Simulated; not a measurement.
## Relaxation of the atoms of Mg (P6_3/mmc, 2 atoms in the cell) at several settings

```yaml
crystal:
  lattice:
    - [3.19993, 0.00000, 0.00000]
    - [-1.59997, 2.77122, 0.00000]
    - [0.00000, 0.00000, 5.18644]
  atoms:
    - { symbol: Mg, position: [0.33333, 0.66667, 0.25000] }
    - { symbol: Mg, position: [0.66667, 0.33333, 0.75000] }
```

Base: PBE, harder PAW files (source: dft). Its settings: basis.ecutwfc = 45.6 Ry; kpoints.mp_grid.grid = 6 6 3; hamiltonian.xc = pbe; hamiltonian.pseudopotentials = {kind: paw, source: dft}; scf.occupations.method = methfessel_paxton; scf.occupations.width = 0.01 Ry. Starting volume 23.00 Å³ per atom.

Each line gives the change from the base single point and the result:

- atoms moved at random; scf.convergence.dr2_threshold: default (1e-07 eV) → 0.001 eV; relax: default → atoms; relax.f_tol: default → 0.03 eV/Å: pressure -0.01 GPa; largest force (vector length) 0.033 eV/Å; relaxation steps 1 (only the start was computed and the atoms stayed at their displaced positions, since each force component was already below the tolerance); free energy against the base single point 0.3 meV/atom.
- atoms moved at random; relax: default → atoms; relax.f_tol: default → 0.005 eV/Å: pressure -0.01 GPa; relaxation steps 3; free energy against the base single point 0.0 meV/atom.

The starting cell comes from a database of computed structures (which also holds hypothetical and non-ambient phases and stackings), without a prior relaxation at this level. Its lattice was rescaled by a random factor within 2.5 % of one. The program's pressure includes its estimate of the finite-basis (Pulay) stress. Without a gap this mesh is coarse (it stands for a supercell whose shortest vector is 16 Å).

Left out of this page: 1 run of the series outside the window shown, repeating another row's setting, or not comparable.

Keys are those of the program.
